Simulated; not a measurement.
Starting structure for the (10-10) surface of wurtzite ZnO in its 1x1 cell (cut with top plane O + Zn, bottom plane O + Zn), outermost plane spacing 0.95 Å in the ideal cut.

```
CELL_PARAMETERS angstrom
      3.27949     0.00000     0.00000
      0.00000     5.29379     0.00000
      0.00000     0.00000    40.00000
ATOMIC_POSITIONS crystal
  O  0.50000 0.37754 0.20415
  Zn 0.50000 0.99846 0.20415
  O  0.00000 0.87754 0.22782
  Zn 0.00000 0.49846 0.22782
  O  0.00000 0.37754 0.27516
  Zn 0.00000 0.99846 0.27516
  O  0.50000 0.87754 0.29882
  Zn 0.50000 0.49846 0.29882
  O  0.50000 0.37754 0.34616
  Zn 0.50000 0.99846 0.34616
  O  0.00000 0.87754 0.36983
  Zn 0.00000 0.49846 0.36983
  O  0.00000 0.37754 0.41716
  Zn 0.00000 0.99846 0.41716
  O  0.50000 0.87754 0.44083
  Zn 0.50000 0.49846 0.44083
  O  0.50000 0.37754 0.48817
  Zn 0.50000 0.99846 0.48817
  O  0.00000 0.87754 0.51183
  Zn 0.00000 0.49846 0.51183
  O  0.00000 0.37754 0.55917
  Zn 0.00000 0.99846 0.55917
  O  0.50000 0.87754 0.58284
  Zn 0.50000 0.49846 0.58284
  O  0.50000 0.37754 0.63017
  Zn 0.50000 0.99846 0.63017
  O  0.00000 0.87754 0.65384
  Zn 0.00000 0.49846 0.65384
  O  0.00000 0.37754 0.70118
  Zn 0.00000 0.99846 0.70118
  O  0.50000 0.87754 0.72484
  Zn 0.50000 0.49846 0.72484
  O  0.50000 0.37754 0.77218
  Zn 0.50000 0.99846 0.77218
  O  0.00000 0.87754 0.79585
  Zn 0.00000 0.49846 0.79585
```

Computed with PBE (plane waves to 420 eV, PAW).

Set-up: 36 atoms, O18Zn18, 23.7 Å thick at the start; mesh 8x5x1; 0.025 eV smearing; dipole correction on; all atoms relaxed; start symmetry kept, larger cells not searched; no spin, no spin-orbit, no U.

Question: Which atoms move most when this structure relaxes, how far, and what energy is gained?

Answer: the energy falls by 0.75 eV. Moves over a fifth of the largest (Å, atoms counted from 1):

```
atom    Δx     Δy     Δz
----  ----  -----  -----
Zn2   0.00   0.19   0.35
Zn36  0.00   0.19  -0.35
Zn4   0.00  -0.01  -0.12
Zn34  0.00  -0.01   0.12
```

Path of the relaxation:

```tsv
step	E − E_final (eV)
1	0.748
2	0.281
3	0.049
4	0.006
6	0.000
```
